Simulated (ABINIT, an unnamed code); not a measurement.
An unnamed-code input for a self-consistent single point of V2AsC (P6_3/mmc, 8 atoms in the cell) (DFT, LDA (PW92), plane waves, PAW files made with PBE):

Unnamed-code input:
```yaml
crystal:
  lattice:
    - [3.114310, 0.000000, 0.000000]
    - [-1.557155, 2.697072, 0.000000]
    - [0.000000, 0.000000, 11.251590]
  atoms:
    - { symbol: V, position: [0.666667, 0.333333, 0.591910] }
    - { symbol: V, position: [0.333333, 0.666667, 0.408090] }
    - { symbol: V, position: [0.333333, 0.666667, 0.091910] }
    - { symbol: V, position: [0.666667, 0.333333, 0.908090] }
    - { symbol: As, position: [0.666667, 0.333333, 0.250000] }
    - { symbol: As, position: [0.333333, 0.666667, 0.750000] }
    - { symbol: C, position: [0.000000, 0.000000, 0.500000] }
    - { symbol: C, position: [0.000000, 0.000000, 0.000000] }
basis:
  ecutwfc: 30.9 Ry
kpoints:
  mp_grid:
    grid: [9, 9, 2]
hamiltonian:
  xc: lda
  pseudopotentials:
    paw: { folder: ./paw }
    kind: paw
scf:
  occupations:
    method: fermi_dirac
    width: 0.0073 Ry
output:
  forces: true
  eigenvalues: true
  stress: true
```

Question: Give the ABINIT input for the same structure, mesh, smearing and functional.

Answer: This is the input that was run; spellings and numerical settings could be chosen otherwise.

```
# V2AsC, PseudoDojo nc-sr-04 LDA standard
pp_dirpath "./"
pseudos "V.upf, As.upf, C.upf"
acell 3*1.0
rprim
         5.8851934306   -0.0000001075    0.0000000000
        -2.9425966222    5.0967270708    0.0000000000
         0.0000000000    0.0000000000   21.2624235666
natom 8
ntypat 3
znucl 23 33 6
typat 1 1 1 1 2 2 3 3
xcart
         2.9425967463    1.6989089519   12.5854411333
         0.0000000621    3.3978180114    8.6769824333
         0.0000000621    3.3978180114    1.9542293500
         2.9425967463    1.6989089519   19.3081942166
         2.9425967463    1.6989089519    5.3156058916
         0.0000000621    3.3978180114   15.9468176749
         0.0000000000    0.0000000000   10.6312117833
         0.0000000000    0.0000000000    0.0000000000
ecut 42
occopt 3
tsmear 0.1 eV
nband 57
kptopt 1
ngkpt 9 9 2
nshiftk 1
shiftk 0 0 0
nstep 60
toldfe 1.0e-09
prtwf 0
prtden 0
enunit 2
```

Basis, cutoffs, solver keys and any potentials are the target program's own. This input uses DFT, LDA (PW92), plane waves, norm-conserving pseudopotentials (PseudoDojo nc-sr-04 LDA standard). LDA parametrisations can differ slightly between programs. The width in Ry is rounded to four decimals.

The starting cell comes from a database of computed structures (which also holds hypothetical and non-ambient phases and stackings), without a prior relaxation at this level.
